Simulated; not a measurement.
Structures of equal composition on the (111) surface of fcc Pd: a layer of Ru in place of the second plane; a layer of Ru in place of the third plane. The slabs share one bottom face, and each structure is named by its start. These are constructed structures in small cells; real faces may alloy, dewet or reconstruct in larger ones, and not all known structures of the face are among them. Slabs of about 11 Å with all that they carry, Fermi-Dirac smearing of 0.1 eV. Bottom of the slabs: a bare face, its two planes held. Relaxed from the named starts with such symmetry as they have, on meshes of like density; energies extrapolated to zero smearing; no spin-orbit coupling, no U. Spin-polarised runs, if any, are marked in brackets, and their order is one that fits the cell; the others ran without spin.

Calculation: PBE (plane waves to 420 eV, PAW).

Question: Order them by energy per 1x1 cell (lowest first) at the level PBE.

Answer: a layer of Ru in place of the third plane (0.000 eV), a layer of Ru in place of the second plane (0.072 eV)
